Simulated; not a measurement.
Take LiF in the rock salt structure (space group Fm-3m, No. 225; a = 4.008 Å) as the base. Axes: x, y, z lie along the cube axes.

Calculations: PBEsol/PAW, without spin-orbit coupling.

The change: uniaxial strain ε_zz = −2.50 %, all other strain components held at zero, atoms relaxed at fixed cell.

Problem. Predict the stress tensor and what it implies for the stiffness.

Solution. Stress of the strained cell less that of the base (GPa, compression positive):
```
   1.20    0.00    0.00
   0.00    1.20    0.00
   0.00    0.00    3.66
```

Then −Δσ_ii/ε with ε = -0.0250 gives secant stiffness values (nonlinear terms included at this strain): C33 ≈ 146 GPa, C13 ≈ 48 GPa and C23 ≈ 48 GPa.

No phonon test of stability was made.
